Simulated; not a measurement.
Base system: ZnCu2SnS4 (space group I-4, No. 82; a = 5.468 Å, c = 10.935 Å).

(Cell as relaxed with PBE.)

Levels (PAW, earlier PAW set): PBE (420 eV, no spin-orbit coupling); r2SCAN (500 eV, no SOC).

Each level relaxes its own structure.

```tsv
base	PBE	r2SCAN
volume per atom	20.44 Å³	19.83 Å³
lattice parameter a	10.334 bohr	10.232 bohr
band gap	zero	0.47 eV
```

Perturbation: cell and atoms relaxed at a pressure of 7.5 GPa.

| quantity | PBE | r2SCAN |
|---|---|---|
| valence-band top at Γ (three highest levels, from the VBM) | 0.00, -0.05, -0.05 eV | 0.00, -0.06, -0.06 eV |
| band gap | 0.29 eV | 0.73 eV |
| lattice parameter a | 10.029 bohr | 9.957 bohr |

PBE's band gap lies 0.44 eV below r2SCAN's; PBE's lattice parameter a lies 0.072 bohr above r2SCAN's (0.7 %). Neither level is exact; r2SCAN is the comparison here, not a measurement.

Load acts through the strain it causes; cell and atoms are relaxed under it. Stability against distortions was not tested. No other phases were tried under pressure. The final runs are not spin-polarised. Gaps under 0.05 eV, about the width of the smearing, are given as zero. A zero or small gap of ZnCu2SnS4 can be the functional's error rather than a property of the material.
